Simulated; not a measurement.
## LA phonon frequency at L of rock-salt ZrN at several levels of theory

No measured value is used here.

| level (code) | value (cm⁻¹) | cell (Å³/atom) |
|---|---|---|
| LDA | 225 | 11.58 |
| PBE | 206 | 12.13 |
| PBEsol | 218 | 11.79 |

Each level is taken at its own relaxed cell. Cutoffs differ between the levels. The program's density-functional and Hartree–Fock values are scalar-relativistic unless marked +SOC, with PAW data made under PBE.

The program is a code for electronic structure.
